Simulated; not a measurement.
Consider MgSe in the rock salt structure (space group Fm-3m, No. 225).

```
MgSe
1.0
    0.00000     2.75402     2.75402
    2.75402     0.00000     2.75402
    2.75402     2.75402     0.00000
Mg Se
1 1
Direct
  0.00000   0.00000   0.00000
  0.50000   0.50000   0.50000
```

Cartesian axes are those of the cell as printed.

Calculations: PBE, PAW, 420 eV (spin-orbit coupling left out).

Perturbation: an isotropic linear strain of −3.00 %, atoms relaxed at fixed cell.

Predict the stress tensor and what it implies for the stiffness.

Stress of the strained cell less that of the base (GPa, compression positive):
```
   6.69    0.00    0.00
   0.00    6.69    0.00
   0.00    0.00    6.69
```

Then B = −ΔP/(ΔV/V₀) with ΔV/V₀ = -0.0873 gives secant stiffness values (nonlinear terms included at this strain): B ≈ 77 GPa.

As a check, the harmonic strain energy −½ V₀ Δσ:ε is 39 meV/atom; the computed energy rise is 35 meV/atom.

Stability against distortions was not tested.
